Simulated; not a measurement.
Given:

End structure of a thin slab cut from hcp Cd along (11-23), in its 1x1 cell, outermost plane spacing 0.59 Å in the ideal cut. On relaxing, the slab rebuilt through its whole thickness, with its outer atoms gathered into dense layers, so its energy and work function are not those of a (11-23) face on bulk Cd:

```xyz
18
Lattice="5.2568 0.0000 0.0000 2.6284 7.3048 0.0000 0.0000 0.0000 26.5000" Properties=species:S:1:pos:R:3 pbc="T T T"
Cd     0.9615     1.9858     9.1028
Cd     3.5932     6.3321     9.0033
Cd     3.5758     3.3892     9.1132
Cd     6.2437     7.7661     9.1579
Cd     6.2075     4.8776     9.6750
Cd     1.7669     0.4837    11.7700
Cd     3.4677     4.8281    11.8145
Cd     4.4734     1.9610    11.9369
Cd     6.1588     5.6755    12.8821
Cd     1.7264     2.8364    13.6179
Cd     3.4118     6.5509    14.5631
Cd     4.4175     3.6837    14.6855
Cd     3.4900     0.7234    14.7300
Cd     1.6777     3.6342    16.8250
Cd     1.6415     0.7457    17.3421
Cd     4.3094     5.1226    17.3868
Cd     4.2921     2.1798    17.4967
Cd     6.9237     6.5260    17.3972
```

Model: 18-atom slab, 10.1 Å thick at the start (thin: gaps and levels are the slab's own), 8x5x1 mesh, Fermi-Dirac 0.1 eV, dipole correction, single point; on the structure that PBE left under its start's symmetry; no spin, no spin-orbit, no U.

Predict the surface energy of this rebuilt slab (mean of both faces) from r2SCAN, at the PBE geometry run with an electronic-structure code.

0.46 J/m²

Predict the work function of the top face from r2SCAN, at the PBE geometry.

3.98 eV
